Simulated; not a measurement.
InP (F-43m), PBEsol with spin-orbit coupling, rigid bands: N_c = 3.00e17 cm⁻³ at 300 K and an electron conductivity mass of 0.0565 mₑ.

### Question
For 1e16 electrons per cm³ at 300 K, place the Fermi level, estimate the Seebeck coefficient of a parabolic band with constant τ, and give mobility and conductivity for τ = 50 fs.

### Answer
The level lies k_BT ln(N_c/n) = 0.088 eV below the conduction-band minimum. S ≈ −(k_B/e)[ln(N_c/n) + 5/2] = -509 μV/K, against -503 μV/K from the full bands (mean over directions). μ = eτ/m = 1560 cm²/(V·s) and σ = neμ = 2.49 S/cm. τ is assumed, not computed.

Band transport and this doping are assumed; polarons and phonon drag are left out.
